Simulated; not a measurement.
Cubic perovskite LaAlO₃ (cubic high-temperature phase): PBE at its full settings (plane-wave cutoff 520 eV, 10×10×10 k mesh, Fermi–Dirac smearing 0.01 eV, scalar-relativistic PAW data made under PBE) and at cheaper ones, in a cell of 5 atoms with Γ-centred meshes.

| level and setting | lattice parameter a (Å) | bulk modulus B0 (GPa) |
|---|---|---|
| PBE | 3.812 | 192 |
| PBE (Γ point alone) | ___ | ___ |
| PBE (2×2×2 k mesh) | 3.820 | 192 |
| PBE (4×4×4 k mesh) | 3.813 | 192 |
| PBE (6×6×6 k mesh) | 3.812 | 192 |
| PBE (Fermi-Dirac smearing of 0.3 eV) | 3.813 | 192 |

Task: What belongs in the gaps?

Result: 
- PBE (Γ point alone), lattice parameter a (Å): 3.989
- PBE (Γ point alone), bulk modulus B0 (GPa): 159

Largest shifts from the full settings: lattice constant a +4.64 % (PBE (Γ point alone)); bulk modulus -17.2 % (PBE (Γ point alone)), against a difference of -10.7 % of the full result from the reference 215 ± 4 GPa (measured, room temperature, not corrected to a static lattice, cubic phase above 14 GPa, extrapolated to zero pressure; as tabulated in Guennou et al. (2011), arXiv:1105.1276).

Caveats: the relaxation could not lower the start's symmetry, so the cell can be a saddle point above a distorted one (PBE, PBE (Γ point alone), PBE (2×2×2 k mesh), PBE (4×4×4 k mesh), PBE (6×6×6 k mesh), PBE (Fermi-Dirac smearing of 0.3 eV)). The program's density-functional and Hartree–Fock values are scalar-relativistic unless marked +SOC, with PAW data made under PBE.

Run with cheap settings on purpose, which may leave them unconverged: PBE (2×2×2 k mesh), PBE (4×4×4 k mesh), PBE (6×6×6 k mesh), PBE (Fermi-Dirac smearing of 0.3 eV), PBE (Γ point alone).
